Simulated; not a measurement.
Base system: MoSe$_{2}$ in the 2H-MoS2 type structure (space group P6_3/mmc, No. 194; a = 3.228 Å, c = 12.346 Å; layered, stacked along the Cartesian z axis). Axes: x lies along a and z along c of the hexagonal cell.

Perturbation: biaxial strain −1.00 %, plane normal [001], relaxed out of plane (Cartesian); in-plane vectors clamped, the third vector and the atoms free.

Levels (PAW, earlier PAW set): PBEsol-D3(BJ) (420 eV, no spin-orbit coupling); r2SCAN (500 eV, scalar-relativistic without spin-orbit coupling); HSE06 (420 eV, scalar-relativistic without spin-orbit coupling); PBEsol+SOC (420 eV, noncollinear with spin-orbit coupling).

One geometry, relaxed with PBEsol-D3(BJ), under each level:

The valence-band top lists the three highest levels at Γ (Kramers pairs under SOC), from the VBM.

| level | band gap | lowest conduction level above the VBM at special points | valence-band top at Γ | hole mass |
|---|---|---|---|---|
| PBEsol-D3(BJ) | 0.56 eV | K 1.18 eV; H 1.40 eV; M 1.79 eV; L 1.82 eV | 0.00, -0.55, -1.37 eV | 1.8 mₑ out of plane, 0.72 mₑ in plane (at Γ) |
| r2SCAN | 0.72 eV | K 1.38 eV; H 1.49 eV; M 1.90 eV; L 1.92 eV | – | – |
| HSE06 | 1.05 eV | K 1.77 eV; H 1.89 eV; M 2.37 eV; Γ 3.31 eV | – | – |
| PBEsol+SOC | 0.55 eV | K 1.15 eV; H 1.37 eV; M 1.77 eV; L 1.80 eV | 0.00, -0.58, -1.30 eV | 1.7 mₑ out of plane, 0.71 mₑ in plane (at Γ) |

Single points use the geometry relaxed with PBEsol-D3(BJ). HSE06 was sampled on its mesh, a few special points and the semilocal edge points, so its gap is an upper bound. Differences between runs with and without spin-orbit coupling are approximate. Masses are band curvatures over ±0.01 Å⁻¹ around the edge. Whether these cells are dynamically stable was not tested.
